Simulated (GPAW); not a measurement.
GPAW run on TiCo (Pm-3m, 2 atoms in the cell): zone-centre phonon calculation.

Computed with LDA (Perdew-Wang 92), GPAW PAW datasets LDA (gpaw-data 1.0.1) (plane waves; GPAW).

```
TiCo
1.0
    2.98103     0.00000     0.00000
    0.00000     2.98103     0.00000
    0.00000     0.00000     2.98103
Ti Co
1 1
Direct
  0.00000   0.00000   0.00000
  0.50000   0.50000   0.50000
```

Reference input (self-consistent single point, DFT LDA (Perdew-Wang 92), plane waves, GPAW PAW datasets LDA (gpaw-data 1.0.1)): mode = pw; ecut = 800 eV; xc = LDA; kpts = 7 7 7; mesh shift (steps) = 0 0 0; occupations.name = fermi-dirac; occupations.width = 0.1 eV; nbands = -6; convergence.density = 1e-05 e/electron; convergence.energy = 1e-05 eV/electron; symmetry.symmorphic = false; symmetry.tolerance = 0.0005. This run's input differs from it in these lines:

```diff
@@ -2,2 +2,3 @@
 from ase.units import GPa
+from ase.vibrations import Vibrations
 from gpaw import GPAW
@@ -12,3 +13,3 @@
 
-calc = GPAW(mode={'name': 'pw', 'ecut': 800},
+calc = GPAW(mode={'name': 'pw', 'ecut': 960},
             xc='LDA',
@@ -18,3 +19,3 @@
             convergence={'density': 1e-05, 'energy': 1e-05},
-            symmetry={'symmorphic': False, 'tolerance': 0.0005},
+            symmetry={'point_group': False},
             maxiter=120)
@@ -31 +32,6 @@
 
+vib = Vibrations(atoms, delta=0.02)
+vib.run()
+vib.summary()
+frequencies = vib.get_frequencies()
+
```

Output (repeated stretches shortened):

```
     iter     time        total  log10-change:
                         energy   eigst   dens
iter:   1 --:--:--   -19.026342
iter:   2 --:--:--   -18.198353   -0.51  -1.26
iter:   3 --:--:--   -17.975112   -1.22  -1.36
iter:   4 --:--:--   -17.949335   -1.06  -1.45
iter:   5 --:--:--   -18.140217   -0.46  -1.54
   [... 9 lines left out ...]
iter:  15 --:--:--   -17.737113   -3.53  -3.39
iter:  16 --:--:--   -17.737222   -2.91  -2.94
iter:  17 --:--:--   -17.736507   -3.89  -2.95
iter:  18 --:--:--   -17.736491   -4.49  -3.60
iter:  19 --:--:--   -17.736547c  -4.72  -3.92
iter:  20 --:--:--   -17.736489c  -5.00  -3.50
iter:  21 --:--:--   -17.736487c  -5.82  -3.97
iter:  22 --:--:--   -17.736485c  -6.05  -4.07
iter:  23 --:--:--   -17.736494c  -5.69  -4.09
iter:  24 --:--:--   -17.736490c  -6.42  -4.06
iter:  25 --:--:--   -17.736490c  -6.71  -4.40
iter:  26 --:--:--   -17.736490c  -7.00  -4.70
iter:  27 --:--:--   -17.736490c  -6.52  -4.40
iter:  28 --:--:--   -17.736490c  -7.63c -4.91
iter:  29 --:--:--   -17.736490c  -7.36  -4.93
iter:  30 --:--:--   -17.736490c  -6.91  -4.89
iter:  31 --:--:--   -17.736490c  -8.01c -4.91
iter:  32 --:--:--   -17.736490c  -7.64c -5.18c
Converged after 32 iterations.

Dipole moment: (-0.000000, -0.000000, -0.000000) |e|*Ang

Energy contributions relative to reference atoms: (reference = -61012.215763)

Kinetic:        +12.000714
Potential:      -11.273054
External:        +0.000000
XC:             -18.378236
Entropy (-ST):   -0.104763
Local:           -0.033532
SIC:             +0.000000
--------------------------
Free energy:    -17.788872
Extrapolated:   -17.736490

Showing only first 2 kpts
 Kpt  Band  Eigenvalues  Occupancy
  0     8      8.44515    2.00000
  0     9      8.44515    2.00000
  0    10     10.66502    0.00074
  0    11     10.66502    0.00074

  1     8      8.42002    2.00000
  1     9      8.51800    2.00000
  1    10     10.45880    0.00577
  1    11     10.73461    0.00037

Fermi level: 9.87434

No gap
   [... lines left out ...]
Free energy:    -17.788171
Fermi level: 9.87445
No gap
Free energy:    -17.788171
Fermi level: 9.87443
No gap
Free energy:    -17.788171
Fermi level: 9.87445
No gap
Free energy:    -17.788171
   [... lines left out ...]

Fermi level: 9.87447

No gap
No difference between direct/indirect transitions

Forces in eV/Ang:
  0 Ti   -0.00000    0.00000    0.07138
  1 Co    0.00000   -0.00000   -0.07039

---------------------
  #    meV     cm^-1
---------------------
  0    1.9i     15.0i
  1    1.0i      8.1i
  2    0.7       6.0
  3   23.5     189.7
  4   23.6     190.2
  5   23.6     190.5
---------------------
Zero-point energy: 0.036 eV
```

The run converged in 32 iterations. GPAW prints stress with tension positive. 

Summary of the result:
```
Quantity                                                                     Result
--------------------------------------------------------  -------------------------
Pressure                                                                 -13.49 GPa
Zone-centre frequencies (cm⁻¹; negative means imaginary)  -15, -8, 6, 190, 190, 190
```

The first three modes are the acoustic ones, which should be exactly zero at the zone centre. Their small real and imaginary values are numerical noise in the forces, not an instability. The other three are the optical modes.

The starting cell has typed, rounded lattice constants, without a prior relaxation at this level. Its lattice was rescaled by up to half a per cent. Spin polarisation is off.

Cost on one core of a shared machine: roughly 20 min.
